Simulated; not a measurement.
# AgI in the rock salt structure (space group Fm-3m, No. 225; a model cell, its experimental status unchecked)

```xyz
2
Lattice="0.0000 2.9925 2.9925 2.9925 0.0000 2.9925 2.9925 2.9925 0.0000" Properties=species:S:1:pos:R:3 pbc="T T T"
I      0.0000     0.0000     0.0000
Ag     2.9925     2.9925     2.9925
```

All numbers come from PBEsol, without spin-orbit coupling. k-mesh 10×10×10 (Γ-centred); smearing 0.05 eV (Fermi–Dirac).

| Property | Value |
|---|---|
| Volume per atom | 26.80 Å³ |
| Density | 7.27 g/cm³ |
| Band gap | 0.38 eV, indirect, L → X |
| Electron mass | 0.44 mₑ along k, 0.21 mₑ across |
| Hole mass (degenerate bands, along [100]) | 0.19, 2.6 mₑ |
| Lowest conduction-band minima above the VBM | X along ⟨100⟩ 0.38 eV; Γ 0.94 eV |
| Total energy | -7477.410 eV/atom (σ→0; compares only within this code and set-up) |

Spin-orbit coupling, missing from the scalar runs, can matter with I. Masses are band curvatures over ±0.01 Å⁻¹ around the edge. Along k means along the line from Γ to the band edge. No phonon test of stability was made. This is not the structure that AgI has at room temperature and ambient pressure.
